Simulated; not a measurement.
Base system: a 16-atom supercell of GaAs in the rock salt structure (space group Fm-3m, No. 225; a = 5.303 Å; a hypothetical phase, not in the database extracts checked) at its relaxed geometry.

Level of theory: plane-wave PAW DFT at the PBEsol level (unnamed code 420 eV), spin-orbit coupling left out.

One neutral defect a cell, atoms relaxed at fixed cell.

One change was made to it. Results:

```json
[
 {"quantity": "pressure", "base": "0.0 GPa", "after": "-0.6 GPa"}
]
```

### Question
Which of these changes matches the shifts?
A) Zn on a Ga site
B) Ga on a As site (antisite)
C) As on a Ga site (antisite)

### Answer
A, Zn on a Ga site. For comparison, the pressure in the other runs: Ga on a As site (antisite) gives 0.6 GPa; As on a Ga site (antisite) gives 0.5 GPa.

The cell is small, so the values are those of an ordered compound at a high defect concentration; dilute-limit values will differ. All final runs are without spin polarisation.
